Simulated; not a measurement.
We consider TeO2 (Pbca, No. 61), described by PBE (PAW).

Run with plane-wave cutoff 520 eV, 6×6×4 k mesh (along the axes of the cell as run), Fermi–Dirac smearing 0.01 eV, scalar-relativistic PAW data made under PBE.

The cell is scaled about its equilibrium volume:

Shape and atoms are relaxed at each volume.

```csv
V (Å³/atom),P (GPa),direct gap at Γ (eV)
16.084,0.85,2.217
16.419,0.38,2.263
16.754,-0.01,2.309
17.090,-0.27,2.358
17.425,-0.48,2.404
```

A straight line through the gaps at Γ against ln V gives a volume deformation potential dE_g(Γ)/d ln V of 2.3 eV: the gap at Γ narrows under compression.

Note: the volume lies 9 % above that of the published cell.

Spin–orbit coupling is not included.
